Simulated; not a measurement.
## By hand: formation energy of CoSi (P2₁3) from the elements

Subject: the formation energy of CoSi (P2₁3) from the elements. Reaction: Co (hcp) + Si (diamond) → CoSi (P2₁3). Negative: the products are lower in energy. The value is per atom of the solid.

CoSi (P2₁3), 8 atoms in the cell; spin state with PBE: no moments. Conventional cell: a = 4.4307 Å, b = 4.4307 Å, c = 4.4307 Å, α = 90.00°, β = 90.00°, γ = 90.00°.

Co (hcp, P6₃/mmc), 2 atoms in the cell; spin state with PBE: parallel moments, net moment 3.2 μB a cell.

The program with PAW potentials; structures come from PBE relaxations, nuclei static, no net charge. The program runs with its default PAW set. Other levels take these structures. The lattices are those relaxed with PBE, so at other levels the solids can be strained, which adds to the spread. A dispersion term (D3(BJ), or D4 for r2SCAN) was computed beside these levels and is taken off wherever the name lacks it. Spin states are those reached from the starting moments, not proven ground states.

Total energies of the cells in eV, at zero smearing width. They compare only within one column; the weights balance every element.

```csv
cell,atoms,weight,PBE,RPBE
CoSi (P2₁3),8,+1,-23052.68922,-23084.14934
Co (hcp),2,−2,-10252.30278,-10262.06745
Si (diamond),2,−2,-1271.61962,-1277.80405
```

PBE: (-23052.68922) − 2 × (-10252.30278) − 2 × (-1271.61962) = -4.844 eV; dividing by 8 atoms gives -0.61 eV/atom.

RPBE: (-23084.14934) − 2 × (-10262.06745) − 2 × (-1277.80405) = -4.406 eV; dividing by 8 atoms gives -0.55 eV/atom.

What follows from the PBE value: A formula unit of CoSi has 2 atoms, so it forms with -0.6056 × 2 = -1.211 eV, or -116.8 kJ/mol at 96.485 kJ/mol per eV.
